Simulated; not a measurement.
Consider a 24-atom cell of (Hf,Ce)O2 started in the monoclinic (baddeleyite) structure, site fractions Hf 0.875, Ce 0.125, short-range order -0.14 among the nearest mixed sites of the first mixed sublattice (0 is random, a negative value favours unlike neighbours), space group P1 at the end. Its start:

```xyz
24
Lattice="10.2732 0.0157 -1.6805 0.0076 5.2330 -0.0025 0.0042 -0.0026 5.3808" Properties=species:S:1:pos:R:3 pbc="T T T"
Hf     1.4765     2.3926     3.6015
Hf     6.5099     2.3896     2.7220
Hf     3.7347     2.8350     0.9773
Ce     8.9046     2.7909     0.1067
Hf     3.7420     5.0116     3.6425
Hf     8.8631     5.0370     2.8297
Hf     1.4746     0.2147     0.8568
Hf     6.5028     0.1908     0.0359
O      0.3411     0.9560     4.5146
O      5.4446     0.9135     3.6872
O      4.7741     4.3287     0.0256
O      9.9346     4.5016    -0.8068
O      4.7688     3.5122     2.7091
O      9.9958     3.5620     1.9581
O      0.5255     1.7257     1.8325
O      5.4846     1.7205     0.9737
O      2.3443     3.9088     4.8490
O      7.4085     3.9094     3.9773
O      2.8241     1.3593    -0.3278
O      7.8651     1.2716    -1.2357
O      2.8827     1.2669     2.3788
O      7.8988     1.2196     1.5404
O      2.3302     3.9604     2.1498
O      7.3888     3.9752     1.3754
```

Level of theory: PBE (plane waves to 420 eV, PAW). No spin–orbit coupling; the runs are not spin-polarised; PBE gaps are too small against experiment; cerium has no Hubbard term. Its k-point mesh 2×4×4, Fermi–Dirac width 0.01 eV.

Q: Predict the alloy's volume, bond lengths and gap.

A: 
```
Quantity                                                                                        Result
--------------------------------------------------------  --------------------------------------------
volume per atom                                                                               12.18 Å³
Hf–O bonds (within 1.22 times the sum of covalent radii)  2.170 Å on average, from 2.042 to 2.336 (49)
Ce–O bonds (within 1.22 times the sum of covalent radii)   2.287 Å on average, from 2.172 to 2.403 (7)
PBE gap over the mesh and listed points off it                                                 2.01 eV
```
